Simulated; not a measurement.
System: L1₂ (Cu3Au-type) Pt₃Co. Method: PBE-D4 (PAW).

Numerical settings: plane-wave cutoff 520 eV, 14×14×14 k mesh, Fermi–Dirac smearing 0.05 eV, spin-polarised with parallel moments, scalar-relativistic PAW data made under PBE.

Equation-of-state points:

| V (Å³/atom) | E − E_lowest (meV/atom) |
|---|---|
| 13.400 | 45.51 |
| 13.685 | 19.35 |
| 13.970 | 4.63 |
| 14.255 | 0.00 |
| 14.540 | 4.26 |
| 14.825 | 16.35 |
| 15.110 | 35.33 |

Q: Estimate the bulk modulus and its pressure derivative from these points.

A: V0 = 14.255 Å³/atom, B0 = 249 GPa, B′ = 5.3 (fit to the energies at full precision).

Spin–orbit coupling is not included.

Computed values are for the static lattice.
